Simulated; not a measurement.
**Predicting one run from its neighbours: the energy against the mesh, GaP (R3m, 2 atoms in the cell)**

```
CELL_PARAMETERS angstrom
      0.00000     2.73318     2.73318
      2.73318     0.00000     2.73318
      2.73318     2.73318     0.00000
ATOMIC_POSITIONS crystal
  Ga 0.00528 0.00528 0.00528
  P  0.25000 0.25000 0.25000
```

Level of theory: PBE (plane waves, PAW).

Base settings: basis.ecutwfc = 420 eV; kpoints.mp_grid.grid = 8 8 8; hamiltonian.xc = pbe; hamiltonian.pseudopotentials = {kind: paw} (the program's default PAW files); scf.occupations.method = fermi_dirac; scf.occupations.width = 0.02 eV.

The last step of the ladder, which sets the zero, is kpoints.mp_grid.grid = 23 23 23.

The starting cell has typed, rounded lattice constants, without a prior relaxation at this level. Its lattice was rescaled by up to half a per cent. One atom was moved a little off its site on purpose.

The meshes are centred on Γ.

In a gapped crystal the sum over the mesh converges exponentially with the size of the supercell that the mesh stands for: ln(ΔF) = a + b·N.

| kpoints.mp_grid.grid | divisions along the first axis | F less the last step's (meV/atom) | ln of it |
|---|---|---|---|
| 4 4 4 | 4 | 70.76 | 4.259 |
| 5 5 5 | 5 | 22.79 | 3.126 |
| 6 6 6 | 6 | ? | ? |
| 7 7 7 | 7 | 3.07 | 1.122 |
| 8 8 8 | 8 | 1.22 | 0.199 |

Q: Fit the line to the 4 rows given and predict the withheld one.

A: Means: x̄ = 6.0000, ȳ = 2.1765. Σ(x − x̄)(y − ȳ) = -10.12 and Σ(x − x̄)² = 10.00, so b = -1.012 and a = ȳ − b·x̄ = 8.2485; each further division cuts the miss by a factor of 2.8. The largest residual of the fitted rows is 0.062. At x = 6 the line gives 2.176, that is 8.81 meV/atom. The run gave 8.06 meV/atom, a miss of 0.75 meV/atom (9 %). The table is a window of a longer ladder. The rows were chosen because the form fits them, the withheld one included, so this shows the method and is no test of the form.

Left out of this page: 11 runs of the series outside the window shown, repeating another row's setting, or not comparable.

Keys are those of the program.
